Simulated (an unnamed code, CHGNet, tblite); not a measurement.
## Ladder of methods for the cohesive energy of rutile ZnF₂

Reference value: 3.66 ± 0.03 eV/atom (worked out here from tabulated enthalpies at 298 K, copied from a table, unchecked, brought to a static lattice with a Debye model, atoms in their spin–orbit ground levels; inputs from the CRC Handbook).

```json
[
 {"level (code)": "GFN2-xTB (tblite)", "value (eV/atom)": "3.75", "cell (Å³/atom)": "10.27"},
 {"level (code)": "CHGNet 0.3.0", "value (eV/atom)": "3.41", "cell (Å³/atom)": "12.24"},
 {"level (code)": "PBE (unnamed code)", "value (eV/atom)": "___", "cell (Å³/atom)": "12.20"},
 {"level (code)": "r²SCAN (unnamed code)", "value (eV/atom)": "3.67", "cell (Å³/atom)": "11.53"},
 {"level (code)": "HSE06 (unnamed code)", "value (eV/atom)": "3.41", "cell (Å³/atom)": "11.76"}
]
```

Problem. Complete the blanks.

Solution. 
- PBE (unnamed code), value (eV/atom): 3.44

Errors against the reference: GFN2-xTB +0.09 eV/atom, CHGNet 0.3.0 -0.25 eV/atom, PBE -0.22 eV/atom, r²SCAN +0.01 eV/atom, HSE06 -0.25 eV/atom.

Leaving aside GFN2-xTB (doubt noted below), CHGNet 0.3.0 (doubt noted below): Any of these levels can be the nearest once the reference is moved by up to 0.20 eV/atom (a margin picked here for doubts on the reference and the settings) and values within 0.03 eV/atom count as equal. Within 0.5 eV/atom: PBE, r²SCAN, HSE06.

Free atoms are spin-polarised, in the lowest state found; at levels without +SOC their spin–orbit coupling is left out.  GFN2-xTB: the free atoms are run in the same model without spin. GFN2-xTB: the method was fitted mainly to molecules. GFN2-xTB: the run uses a supercell at the zone centre in place of a k mesh. CHGNet 0.3.0: free atoms can lie outside what these potentials were trained on. CHGNet 0.3.0: the energies of CHGNet 0.3.0 can hold anion corrections fitted to measured formation enthalpies. Each level is taken at its own relaxed cell. Cutoffs and k meshes differ between the levels. The unnamed code's density-functional and Hartree–Fock values are scalar-relativistic unless marked +SOC, with PAW data made under PBE.

Machine-learned potentials (CHGNet 0.3.0) are trained on DFT data: a solid inside that data is no test of them.

Differences are worked out from the printed values.
